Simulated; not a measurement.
Consider an 8-atom supercell of BeO in the wurtzite structure (space group P6_3mc, No. 186; a = 2.690 Å, c = 4.370 Å) at its relaxed geometry.

Computed with r2SCAN, no spin-orbit coupling.

One neutral defect a cell, atoms relaxed at fixed cell.

One change was made to it. Results:

```json
[
 {"quantity": "largest displacement of a host atom from its site in the perfect cell", "base": "–", "after": "1.12 Å"},
 {"quantity": "pressure", "base": "0.0 GPa", "after": "45.4 GPa"}
]
```

### Question
Which of these changes matches the shifts?
A) O interstitial (started 1.72 Å from the nearest host atom)
B) S on a O site
C) O interstitial (started 1.65 Å from the nearest host atom), symmetric start
D) O vacancy, symmetric start

### Answer
A, O interstitial (started 1.72 Å from the nearest host atom). For comparison, the largest displacement of a host atom from its site in the perfect cell in the other runs: O interstitial (started 1.65 Å from the nearest host atom), symmetric start gives 0.53 Å; S on a O site gives 0.34 Å; O vacancy, symmetric start gives 0.04 Å.

The magnetic state is the one reached from the starting moments; the real material's order can differ, and small cells can't hold many antiferromagnetic ones. The cell is small, so the values are those of an ordered compound at a high defect concentration; dilute-limit values will differ. Defects with a symmetric start kept the site's symmetry and may sit on a saddle; the others started slightly shaken. Starting moments died away, wholly or in part, for O interstitial (started 1.72 Å from the nearest host atom), S on a O site and O vacancy; another magnetic solution may exist.
